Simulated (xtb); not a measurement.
xtb 6.7.1, GFN2-xTB: Si(F)(Et)(Vi)(OH) (C=C[Si](O)(F)CC), 16 atoms. The geometry is a generated start, not checked to be a minimum at this level.

```yaml
method: GFN2-xTB
"--acc": 1 (default)
"--etemp (K)": 300 (default)
detailed input (--input): "none: ANC optimiser, Lindh (1995) Hessian, microcycle=20, maxdispl=1.0, hlow=0.01 (default)"
basis_functions: 43
valence_electrons: 42
```

```xyz
16

C      2.9526    -0.5619     0.0346
C      1.9009    -0.0909     0.6872
Si     0.2887     0.4343    -0.1271
O     -0.0474     2.0115     0.0743
F      0.4950     0.2538    -1.7306
C     -1.2145    -0.5821     0.4267
C     -2.4962    -0.1909    -0.3079
H      2.9456    -0.6673    -1.0388
H      3.8613    -0.8640     0.5317
H      1.9613    -0.0047     1.7653
H      0.1878     2.6378    -0.6064
H     -1.0211    -1.6436     0.2659
H     -1.3686    -0.4564     1.4986
H     -3.3313    -0.8068     0.0203
H     -2.7402     0.8509    -0.1137
H     -2.3737    -0.3197    -1.3800
```

The structure is relaxed from this start with --opt LEVEL for the levels crude, sloppy, loose, lax, normal, tight, vtight, extreme, once each. Up to the end of the extreme run atoms move by at most 0.27 Å along an axis.

Question: Choose the cheapest level whose final energy lies within 5 meV of that of extreme.

Answer: normal: 13 cycles against 26, ending 0.16 meV above.

| level | cycles | energy above the extreme run (meV) | gradient norm (eV/Å) |
|---|---|---|---|
| crude | 1 | 11 | 0.12 |
| sloppy | 1 | 11 | 0.12 |
| loose | 1 | 11 | 0.12 |
| lax | 1 | 11 | 0.12 |
| normal | 13 | 0.16 | 0.051 |
| tight | 15 | 0.12 | 0.0095 |
| vtight | 24 | under 0.01 | 0.0075 |
| extreme | 26 | — | 0.0016 |
